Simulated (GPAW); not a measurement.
# Several settings converged on Fe₃Pt (P4mm, 4 atoms in the cell)

```xyz
4
Lattice="3.7321 0.0000 0.0000 0.0000 3.7321 0.0000 0.0000 0.0000 3.7321" Properties=species:S:1:pos:R:3 pbc="T T T"
Fe     0.0500     1.8660     1.8660
Fe     1.8660     0.0000     1.8660
Fe     1.8660     1.8660     0.0000
Pt     0.0000     0.0000     0.0000
```
Moments meant for the start (each program seeds them in its own way; μB, in the order of the atoms Fe Fe Fe Pt): 4.0 4.0 4.0 1.0.

Base method: LDA (Perdew-Wang 92), GPAW PAW datasets LDA (gpaw-data 1.0.1) (plane waves; GPAW).

Base settings: spinpol = true; mode = pw; ecut = 800 eV; xc = LDA; kpts = 3 3 3; mesh shift (steps) = 0 0 0; occupations.name = fermi-dirac; occupations.width = 0.1 eV; nbands = -8; convergence.forces = 0.001 eV/Å.

The count of work is k-points × plane waves × bands × iterations; it is no time. 

**The cutoff for other potential files**

In this ladder: setups = {Pt: 10}.

The second cell is the first with its lattice scaled by 0.98.

The mesh stays at the base's, so the ladder's end is converged at best in this setting alone.

Only quantities that move along the ladder and can be compared are tabulated.

| ecut | free energy less the last step's (meV/atom) | energy of the compressed cell less the first (meV/atom) | pressure (GPa) | count of work / last |
|---|---|---|---|---|
| 360 eV | 178.38 | -65.31 | -22.12 | 0.098 |
| 440 eV | 75.80 | -68.36 | -20.11 | 0.16 |
| 560 eV | 33.46 | -68.72 | -17.60 | 0.23 |
| 680 eV | 19.87 | -68.36 | -17.86 | 0.25 |
| 800 eV | 6.78 | -68.16 | -17.63 | 0.40 |
| 960 eV | 0.67 | -68.26 | -17.18 | 0.46 |
| 1200 eV | 0.00 | -68.25 | -17.08 | 0.65 |
| 1600 eV | 0.00 | -68.25 | -17.08 | 1.0 |

Coarsest ecut that holds the energy of the compressed cell less the first within 2 meV/atom of the last step, with all finer ones: 440 eV, at 0.16 of the last step's count of work; the step before is off by 2.9 meV/atom.

Coarsest ecut that holds the free energy within 5 meV/atom of the last step, with all finer ones: 960 eV; the step before is off by 6.8 meV/atom.

Coarsest ecut that holds the pressure within 0.05 GPa of the last step, with all finer ones: 1200 eV; the step before is off by 0.10 GPa.

The energy difference between the two cells stays within 1 meV/atom of the last step's from 440 eV on, the total only from 960 eV on: much of the error is common to both cells and cancels.

At the lowest cutoff the pressure lies 5.0 GPa under the last step's, the usual sign of Pulay stress in an incomplete plane-wave basis.

**The relaxed cell against the cutoff**

On Fe3Pt (Pm-3m, 4 atoms in the cell): atoms on their sites.

In this ladder: convergence.density = 1e-05 e/electron; optimizer = BFGS; fmax = 0.03 eV/Å.

The mesh stays at the base's, so the ladder's end is converged at best in this setting alone.

Only quantities that move along the ladder and can be compared are tabulated.

| ecut | relaxed volume (Å³/atom) | relaxation steps |
|---|---|---|
| 400 eV | 11.188 | 4 |
| 480 eV | 11.340 | 4 |
| 560 eV | 11.397 | 4 |
| 680 eV | 11.374 | 4 |
| 800 eV | 11.381 | 4 |
| 960 eV | 11.401 | 4 |
| 1200 eV | 11.405 | 4 |
| 1600 eV | 11.405 | 4 |

Coarsest ecut that holds the relaxed volume within 0.057 Å³/atom of the last step, with all finer ones: 560 eV; the step before is off by 0.064 Å³/atom.

At the lowest cutoff the cell relaxes to a volume 1.9 % smaller than at the highest.

On the base run: the starting cell comes from a database of computed structures (which also holds hypothetical and non-ambient phases and stackings), without a prior relaxation at this level. Its lattice was rescaled by up to half a per cent. One atom was moved a little off its site on purpose. The magnetic order is the one reached from the typed start; others were not searched systematically. Without a gap this mesh is coarse (it stands for a supercell whose shortest vector is 11 Å).
